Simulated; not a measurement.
Take CdS in the zinc blende structure (space group F-43m, No. 216; a = 5.824 Å) as the base. Axes: x, y, z lie along the cube axes.

Method: PBEsol (plane waves to 420 eV, PAW, no SOC).

Perturbation: uniaxial strain ε_zz = +1.00 %, all other strain components held at zero, atoms relaxed at fixed cell.

Predict the stress tensor and what it implies for the stiffness.

Stress of the strained cell less that of the base (GPa, compression positive):
```
  -0.53    0.00    0.00
   0.00   -0.53    0.00
   0.00    0.00   -0.74
```

Then −Δσ_ii/ε with ε = 0.0100 gives relaxed-ion elastic constants: C33 ≈ 74 GPa, C13 ≈ 53 GPa and C23 ≈ 53 GPa.

No phonon test of stability was made.

The program is an electronic-structure code.
